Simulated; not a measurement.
Base system: HgSe in the zinc blende structure (space group F-43m, No. 216; a = 6.2596 Å). Axes: x, y, z lie along the cube axes.

Modification: uniaxial strain ε_xx = −0.87 %, all other strain components held at zero, atoms relaxed at fixed cell.

Levels (PAW, earlier PAW set): PBE (420 eV, no SOC); PBE+SOC (420 eV, with spin-orbit coupling).

The geometry is relaxed with PBE.

| Quantity | Result |
|---|---|
| PBE pressure | 0.4 GPa |

With PBE+SOC at the same geometry, the pressure shrinks by 0.5 GPa to -0.1 GPa.

Single points use the geometry relaxed with PBE. The spin-orbit shifts are approximate. Stability against distortions was not tested. The runs without spin-orbit coupling are not spin-polarised. Gaps under 0.05 eV, about the width of the smearing, are given as zero.
